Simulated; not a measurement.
A computed series for Sc: point defects

Consider a 16-atom supercell of Sc in the hcp (Mg type) structure (space group P6_3/mmc, No. 194; a = 3.319 Å, c = 5.166 Å) at its relaxed geometry.

One neutral defect a cell, atoms relaxed at fixed cell.

The values are results of PBE, PAW, 420 eV (without spin-orbit coupling), not measurements.

| variant | largest displacement of a host atom from its site in the perfect cell | pressure |
|---|---|---|
| perfect supercell | – | 0.0 GPa |
| Ca on a Sc site | 0.08 Å | 1.5 GPa |
| H interstitial (started 2.31 Å from the nearest host atom) | 0.02 Å | 0.0 GPa |
| Sc vacancy, symmetric start | 0.06 Å | -0.8 GPa |
| V on a Sc site, symmetric start | 0.09 Å | -1.7 GPa |
| Li interstitial (started 2.31 Å from the nearest host atom) | 0.47 Å | 2.3 GPa |

Other magnetic orders, which the real material may have, were not ruled out. The cell is small, so the values are those of an ordered compound at a high defect concentration; dilute-limit values will differ. Defects with a symmetric start kept the site's symmetry and may sit on a saddle; the others started slightly shaken. Spin-polarised in the final run: V on a Sc site; the other runs are not.
